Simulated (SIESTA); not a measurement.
A relaxation of cell and atoms of Sc (P6_3/mmc, 4 atoms in the cell, double-hcp stacking, not scandium's stable hcp form) with SIESTA.

Level of theory: SIESTA with GGA PBE, numerical atomic orbitals DZP, PseudoDojo PBE standard norm-conserving potentials (rewritten from UPF to PSML).

```xyz
4
Lattice="3.2220 0.0000 0.0000 -1.6110 2.7903 0.0000 0.0000 0.0000 10.3667" Properties=species:S:1:pos:R:3 pbc="T T T"
Sc     0.0000     0.0000     0.0000
Sc     0.0000     0.0000     5.1834
Sc     0.0000     1.8602     2.5917
Sc     1.6110     0.9301     7.7750
```

Reference input (self-consistent single point, DFT, GGA PBE, numerical atomic orbitals DZP, PseudoDojo PBE standard norm-conserving potentials (rewritten from UPF to PSML)): XC.functional = GGA; XC.authors = PBE; potentials = PseudoDojo PBE standard; PAO.BasisSize = DZP; PAO.EnergyShift = 0.01 Ry; MeshCutoff = 300 Ry; kgrid.MonkhorstPack = 8 8 3; OccupationFunction = FD; ElectronicTemperature = 100 meV; MaxSCFIterations = 150; SCF.Mixer.Method = Pulay; SCF.Mixer.Weight = 0.25. This run's input differs from it in these lines:

```diff
@@ -42,2 +42,7 @@
 Diag.ParallelOverK           true
+MD.TypeOfRun                 CG
+MD.Steps                     40
+MD.MaxForceTol               0.02 eV/Ang
+MD.VariableCell              true
+MD.MaxStressTol              0.05 GPa
 WriteForces                  true
```

Output (repeated stretches shortened):

```
        iscf     Eharris(eV)        E_KS(eV)     FreeEng(eV)     dDmax    Ef(eV) dHmax(eV)
   scf:    1    -5241.333557    -5263.249500    -5263.468690  1.627224 -4.632456  3.924280
   scf:    2    -5265.172347    -5264.289741    -5264.518871  0.087433 -4.895054  2.251415
   scf:    3    -5264.692997    -5264.649464    -5264.884207  0.097237 -5.216936  0.774563
   scf:    4    -5264.729813    -5264.722014    -5264.956481  0.015048 -5.218817  0.050844
   scf:    5    -5264.722633    -5264.722418    -5264.956797  0.001825 -5.209220  0.018197
   scf:    6    -5264.722400    -5264.722418    -5264.956866  0.002617 -5.211743  0.006665
   scf:    7    -5264.722433    -5264.722429    -5264.956870  0.000305 -5.210457  0.005914
   scf:    8    -5264.722420    -5264.722425    -5264.956872  0.000097 -5.210834  0.000917
SCF Convergence by DM+H criterion
max |DM_out - DM_in|         :     0.0000974301
max |H_out - H_in|      (eV) :     0.0009166099
SCF cycle converged after 8 iterations

Using DM_out to compute the final energy and forces

siesta: E_KS(eV) =            -5264.7224

siesta: E_KS - E_eggbox =     -5264.7224

siesta: Atomic forces (eV/Ang):
     1    0.000000   -0.000000   -0.000004
     2    0.000000   -0.000000    0.000004
     3    0.000131   -0.000075   -0.000003
     4   -0.000131    0.000075    0.000003
   Tot   -0.000000    0.000000    0.000000
   Max    0.000131
   Res    0.000062    sqrt( Sum f_i^2 / 3N )
   Max    0.000131    constrained

Stress tensor Voigt[x,y,z,yz,xz,xy] (kbar):      -17.93      -18.03      -17.56        0.00       -0.00       -0.08
(Free)E + p*V (eV/cell)    -5263.9191
   [... lines left out ...]
siesta: Pressure (static):         17.83990136  kBar
siesta: Pressure (total):         17.83990136  kBar
No target stress found, assuming hydrostatic MD.TargetPressure.
Target stress (kBar)
outcell: Cell volume (Ang**3)        :     96.1642
        iscf     Eharris(eV)        E_KS(eV)     FreeEng(eV)     dDmax    Ef(eV) dHmax(eV)
siesta: Pressure (static):         -0.23815303  kBar
siesta: Pressure (total):         -0.23815303  kBar
outcell: Cell volume (Ang**3)        :     96.1642
siesta: FreeEng =     -5264.972836
   [... lines left out ...]
siesta:     0.000113   -0.000003    0.000001
siesta:    -0.000003    0.000109   -0.000001
siesta:     0.000001   -0.000001    0.000224

siesta: Cell volume =         96.164162 Ang**3

siesta: Pressure (static):
siesta:                Solid            Molecule  Units
siesta:          -0.00000162         -0.00000163  Ry/Bohr**3
siesta:          -0.00014864         -0.00014944  eV/Ang**3
siesta:          -0.23815303         -0.23942897  kBar
```

The run converged. 

Summary of the result:
| Item | Result |
|---|---|
| Free energy E − TS | -5264.9728 eV |
| Fermi level (on the code's own zero) | -5.12 eV |
| Pressure | -0.02 GPa |
| Final cell | a = b = 3.2582 Å, c = 10.4583 Å, α = β = 90.00°, γ = 119.98° |
| Final volume per atom | 24.04 Å³ |
| Relaxation steps | 5 |

The starting cell was generated: these elements placed on a structure prototype, without a prior relaxation; it need not be a known phase or ordering of this composition. Its lattice was rescaled by a random factor within 2.5 % of one. Values carry the incompleteness of an atom-centred basis.
